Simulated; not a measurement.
Time series of an NVE run of Li3OCl (antiperovskite; a metastable compound), cell Li24Cl8O8, begun in the crystal structure [in the run: it stayed crystalline; density 1.94 g/cm³, volume +4 % from the start crystal's]. Calculation: r2SCAN (plane waves, PAW). Free energies are counted from the first row's. On the run's last frame a denser k-mesh moved the forces by 0.028 eV/Å rms, the static pressure by -0.61 GPa and the free energy by -20 meV/atom, which is about how far such values are converged.

```csv
t (fs),F − F0 (eV),E_kin (eV),P (GPa),gap at the supercell's Γ (eV)
0.0,0.000,3.865,-0.57,4.69
36.0,0.909,2.958,0.34,4.79
72.0,0.634,3.234,-0.05,4.67
108.0,0.814,3.052,-0.14,4.73
144.0,0.149,3.718,-0.69,4.86
180.0,-0.017,3.884,-0.63,4.85
216.0,1.105,2.761,-0.07,4.67
252.0,0.533,3.334,-0.14,4.64
288.0,0.122,3.745,-0.75,4.80
324.0,0.325,3.541,-0.43,4.73
360.0,0.414,3.452,-0.36,4.78
396.0,0.634,3.232,-0.47,4.85
432.0,-0.020,3.886,-0.41,4.47
468.0,0.441,3.425,-0.57,4.77
504.0,0.360,3.506,-0.77,4.78
540.0,0.493,3.373,-0.41,4.57
576.0,0.553,3.314,-0.59,4.55
612.0,0.078,3.788,-0.68,4.85
648.0,0.417,3.449,-0.22,4.77
684.0,-0.312,4.178,-0.66,4.79
720.0,0.343,3.523,-0.53,4.84
756.0,0.234,3.633,-0.65,4.88
792.0,0.940,2.929,0.00,4.73
828.0,0.747,3.120,-0.35,4.82
864.0,0.212,3.656,-0.74,4.57
900.0,0.176,3.690,-0.87,4.86
936.0,0.269,3.597,-0.64,4.65
972.0,0.575,3.294,-0.96,4.88
1008.0,0.432,3.435,-0.42,4.66
1044.0,0.644,3.223,-0.71,4.59
1080.0,0.690,3.179,-0.56,4.86
1116.0,0.114,3.753,-0.69,4.79
1152.0,0.784,3.083,-0.14,4.61
1188.0,0.218,3.649,-0.62,4.74
1224.0,0.639,3.229,-0.74,4.46
1260.0,0.594,3.274,-0.30,4.83
1296.0,0.437,3.432,-0.76,4.86
1332.0,0.589,3.279,-0.48,4.83
1368.0,0.438,3.430,-0.77,4.67
1404.0,0.264,3.604,-0.48,4.77
1440.0,0.013,3.852,-0.63,4.64
1476.0,0.286,3.580,-1.06,4.79
1512.0,-0.060,3.927,-0.21,4.99
1548.0,0.694,3.173,-0.49,4.63
1584.0,0.424,3.444,-0.43,4.79
1620.0,0.437,3.430,-0.39,4.84
1656.0,0.545,3.324,-0.36,4.67
1692.0,0.031,3.835,-0.60,5.00
1728.0,0.509,3.360,-0.57,4.83
1764.0,0.937,2.932,-0.38,4.80
1800.0,0.619,3.248,-0.68,4.83
1836.0,-0.233,4.099,-0.53,4.89
1872.0,0.018,3.848,-0.66,4.90
1908.0,0.942,2.927,-0.38,4.89
```

Problem. Estimate the mean temperature and pressure of the run and judge its energy conservation.

Solution. With 3N − 3 = 117 degrees of freedom, T = 2⟨E_kin⟩/((3N − 3)k_B) = 687 ± 3 K over all steps; mean pressure -0.49 ± 0.05 GPa; F + E_kin drifts by 0.02 meV/atom per ps, negligible against the mean kinetic energy. The gap at the supercell's Γ point averages 4.75 eV.
